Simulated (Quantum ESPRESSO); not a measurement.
**Worked example: self-consistent single point of CaSi2Rh2 (I4/mmm, 5 atoms in the cell) in Quantum ESPRESSO**

Method: LDA (PZ), GBRV 1.5 ultrasoft (LDA) pseudopotentials (plane waves; Quantum ESPRESSO).

This input was run:

```fortran
&control
   calculation = 'scf'
   prefix = 'ca(sirh)2'
   outdir = './out'
   pseudo_dir = './'
   tprnfor = .true.
   tstress = .true.
/
&system
   ibrav = 0
   nat = 5
   ntyp = 3
   ecutwfc = 40
   ecutrho = 320
   occupations = 'smearing'
   smearing = 'gauss'
   degauss = 0.0073499
/
&electrons
   conv_thr = 1.0d-10
   mixing_beta = 0.5
/
ATOMIC_SPECIES
Ca    40.0780  ca_lda_v1.uspp.F.UPF
Si    28.0850  si_lda_v1.uspp.F.UPF
Rh   102.9055  rh_lda_v1.4.uspp.F.UPF
ATOMIC_POSITIONS crystal
Ca    0.0000000000    0.0000000000    0.0000000000
Si    0.6273900000    0.6273900000    0.0000000000
Si    0.3726100000    0.3726100000    0.0000000000
Rh    0.7500000000    0.2500000000    0.5000000000
Rh    0.2500000000    0.7500000000    0.5000000000
K_POINTS automatic
5 5 5  0 0 0
CELL_PARAMETERS angstrom
  -2.0510140000     2.0510140000     5.0195380000
   2.0510140000    -2.0510140000     5.0195380000
   2.0510140000     2.0510140000    -5.0195380000
```

The program printed (abridged):

```
     Message from routine setup:
     using ibrav=0 with symmetry is DISCOURAGED, use correct ibrav instead
     G-vector sticks info
     --------------------
     sticks:   dense  smooth     PW     G-vecs:    dense   smooth      PW
     Sum        2653    1333    401                55143    19503    3293

     bravais-lattice index     =            0
     lattice parameter (alat)  =      10.9554  a.u.
     unit-cell volume          =     569.9773 (a.u.)^3
     number of atoms/cell      =            5
     number of atomic types    =            3
     number of electrons       =        48.00
     number of Kohn-Sham states=           29
     kinetic-energy cutoff     =      40.0000  Ry
     charge density cutoff     =     320.0000  Ry
     scf convergence threshold =      1.0E-10
     mixing beta               =       0.5000
     number of iterations used =            8  plain     mixing
     Exchange-correlation=  SLA  PZ   NOGX NOGC
                           (   1   1   0   0   0   0   0)

     crystal axes: (cart. coord. in units of alat)
               a(1) = (  -0.353786   0.353786   0.865836 )
               a(2) = (   0.353786  -0.353786   0.865836 )
               a(3) = (   0.353786   0.353786  -0.865836 )

     reciprocal axes: (cart. coord. in units 2 pi/alat)
               b(1) = (  0.000000  1.413285  0.577477 )
               b(2) = (  1.413285  0.000000  0.577477 )
               b(3) = (  1.413285  1.413285  0.000000 )

     ./ca_lda_v1.uspp.F.UPF
     Pseudo is Ultrasoft + core correction, Zval = 10.0
     Using radial grid of  845 points,  6 beta functions with:
     Q(r) pseudized with  8 coefficients,  rinner =    1.500   1.500   1.500
                                                       1.500   1.500

     ./si_lda_v1.uspp.F.UPF
     Pseudo is Ultrasoft + core correction, Zval =  4.0
     Using radial grid of  899 points,  6 beta functions with:
     Q(r) pseudized with  8 coefficients,  rinner =    0.900   0.900   0.900
                                                       0.900   0.900

     ./rh_lda_v1.4.uspp.F.UPF
     Pseudo is Ultrasoft + core correction, Zval = 15.0
     Using radial grid of  969 points,  7 beta functions with:
     Q(r) pseudized with  8 coefficients,  rinner =    1.200   1.200   1.200
                                                       1.200   1.200

     atomic species   valence    mass     pseudopotential
     Ca               10.00    40.07800     Ca( 1.00)
     Si                4.00    28.08500     Si( 1.00)
     Rh               15.00   102.90550     Rh( 1.00)

     16 Sym. Ops., with inversion, found

   Cartesian axes

     site n.     atom                  positions (alat units)
         1        Ca     tau(   1) = (   0.0000000   0.0000000   0.0000000  )
         2        Si     tau(   2) = (   0.0000000   0.0000000   1.0864332  )
         3        Si     tau(   3) = (   0.0000000   0.0000000   0.6452380  )
         4        Rh     tau(   4) = (  -0.0000000   0.3537857   0.4329178  )
         5        Rh     tau(   5) = (   0.3537857  -0.0000000   0.4329178  )

     number of k points=    18  Gaussian smearing, width (Ry)=  0.0073
                       cart. coord. in units 2pi/alat
        k(    1) = (   0.0000000   0.0000000   0.0000000), wk =   0.0160000
        k(    2) = (   0.2826570   0.2826570   0.0000000), wk =   0.0640000
        k(    3) = (   0.5653139   0.5653139   0.0000000), wk =   0.0640000
   [... 15 lines left out ...]

     Dense  grid:    55143 G-vectors     FFT dimensions: (  64,  64,  64)

     Smooth grid:    19503 G-vectors     FFT dimensions: (  45,  45,  45)

     Initial potential from superposition of free atoms

     starting charge      46.9939, renormalised to      48.0000

     negative rho (up, down):  1.036E-01 0.000E+00

     Self-consistent Calculation

     iteration #  1     ecut=    40.00 Ry     beta= 0.50
     Davidson diagonalization with overlap
     ethr =  1.00E-02,  avg # of iterations =  2.1

     negative rho (up, down):  1.083E-01 0.000E+00

     total energy              =    -436.75634349 Ry
     estimated scf accuracy    <       1.16213521 Ry

     iteration #  2     ecut=    40.00 Ry     beta= 0.50
     Davidson diagonalization with overlap
     ethr =  2.42E-03,  avg # of iterations =  2.3

     negative rho (up, down):  1.066E-01 0.000E+00

     total energy              =    -436.87987450 Ry
     estimated scf accuracy    <       2.22361375 Ry

     iteration #  3     ecut=    40.00 Ry     beta= 0.50
     Davidson diagonalization with overlap
     ethr =  2.42E-03,  avg # of iterations =  2.0

     negative rho (up, down):  1.073E-01 0.000E+00

     total energy              =    -437.22846271 Ry
     estimated scf accuracy    <       0.02480550 Ry

   [... 8 blocks of this kind left out ...]

     iteration # 12     ecut=    40.00 Ry     beta= 0.50
     Davidson diagonalization with overlap
     ethr =  2.68E-12,  avg # of iterations =  3.3

     negative rho (up, down):  1.079E-01 0.000E+00

     total energy              =    -437.23232580 Ry
     estimated scf accuracy    <          2.0E-10 Ry

     iteration # 13     ecut=    40.00 Ry     beta= 0.50
     Davidson diagonalization with overlap
     ethr =  4.07E-13,  avg # of iterations =  2.3

     negative rho (up, down):  1.079E-01 0.000E+00

     End of self-consistent calculation

          k = 0.0000 0.0000 0.0000 (  2411 PWs)   bands (ev):

   -33.9568 -33.9568 -33.7865 -33.7865 -33.7374 -33.6981 -27.4529  -8.7556
    -8.7556  -8.7099   2.2134   4.9484   6.8345   8.1024   8.1227   8.1227
     9.6226  10.2073  10.2073  10.7670  11.3061  11.3926  12.4030  12.4030
    12.6163  13.5819  15.2736  15.2736  16.5279

          k = 0.2827 0.2827 0.0000 (  2433 PWs)   bands (ev):

   -33.9649 -33.8928 -33.8538 -33.7805 -33.7303 -33.7048 -27.4506  -8.7790
    -8.7738  -8.7060   2.7973   5.1708   7.1994   7.7903   8.5390   8.6536
     8.9742   9.3033  10.4782  10.8205  10.8863  10.9953  11.1534  11.8810
    12.7005  13.4348  13.8716  16.8081  16.9910

   [... 16 blocks of this kind left out ...]

     the Fermi energy is    12.6314 ev

!    total energy              =    -437.23232580 Ry
     estimated scf accuracy    <          2.0E-12 Ry
     smearing contrib. (-TS)   =      -0.00094165 Ry
     internal energy E=F+TS    =    -437.23138415 Ry

     The total energy is F=E-TS. E is the sum of the following terms:
     one-electron contribution =    -168.66161533 Ry
     hartree contribution      =     111.17154100 Ry
     xc contribution           =     -80.27826844 Ry
     ewald contribution        =    -299.46304138 Ry

     convergence has been achieved in  13 iterations

     negative rho (up, down):  1.079E-01 0.000E+00

     Forces acting on atoms (cartesian axes, Ry/au):

     atom    1 type  1   force =     0.00000000    0.00000000    0.00000000
     atom    2 type  2   force =     0.00000000    0.00000000    0.01362767
     atom    3 type  2   force =    -0.00000000   -0.00000000   -0.01362767
     atom    4 type  3   force =    -0.00000000   -0.00000000   -0.00000000
     atom    5 type  3   force =     0.00000000    0.00000000    0.00000000

     Total force =     0.019272     Total SCF correction =     0.000001

     negative rho (up, down):  1.079E-01 0.000E+00
          total   stress  (Ry/bohr**3)                   (kbar)     P=      -85.07
  -0.00059487   0.00000000   0.00000000          -87.51        0.00        0.00
   0.00000000  -0.00059487   0.00000000            0.00      -87.51        0.00
   0.00000000   0.00000000  -0.00054521            0.00        0.00      -80.20

   JOB DONE.
```

The run converged in 13 iterations.

The starting cell comes from a database of computed structures (which also holds hypothetical and non-ambient phases and stackings), without a prior relaxation at this level. Its lattice was rescaled by up to half a per cent. Spin polarisation is off. With a pressure of about -9 GPa the cell is away from its equilibrium volume at this level.

Cost on one core of a shared machine: roughly 70 s.
